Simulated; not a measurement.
Response to strain in TiSi2

The reference is TiSi$_{2}$ (space group Cmcm, No. 63; a = 3.546 Å, b = 13.563 Å, c = 3.580 Å). Axes: x, y, z lie along a, b, c of the conventional cell.

Strains are applied to the cell and any free atomic positions relax; under biaxial strain the out-of-plane vector relaxes too; under stress the whole cell relaxes.

Calculations: PBE (PAW, scalar-relativistic without spin-orbit coupling).

Notes on the quantities. pressure: mean of the normal stresses, compression positive.

```csv
change,pressure,shortest interatomic distance,space group
base,0.0 GPa,2.404 Å,Cmcm (No. 63)
"biaxial strain −3.74 %, plane normal [001], relaxed out of plane",7.2 GPa,2.409 Å,Cmcm (No. 63)
"biaxial strain +0.38 %, plane normal [001], relaxed out of plane",-0.6 GPa,2.404 Å,Cmcm (No. 63)
"biaxial strain +2.28 %, plane normal [001], relaxed out of plane",-3.4 GPa,2.407 Å,Cmcm (No. 63)
"biaxial strain +4.91 %, plane normal [001], relaxed out of plane",-6.6 GPa,2.414 Å,Cmcm (No. 63)
isotropic strain +3.27 %,-10.4 GPa,2.450 Å,Cmcm (No. 63)
uniaxial strain ε_xx = −1.94 %,2.9 GPa,2.397 Å,Cmcm (No. 63)
"uniaxial stress, 5 GPa tension along z",–,2.421 Å,Cmcm (No. 63)
tensor shear ε_yz = −1.16 %,0.1 GPa,2.385 Å,C2/m (No. 12)
```

Without a gap, meshes like the base's 14×14×13 leave anisotropic stresses uncertain by several tenths of a GPa, and small strain energies with them. Beyond what the load breaks, stability against distortions was not tested. All final runs are without spin polarisation.
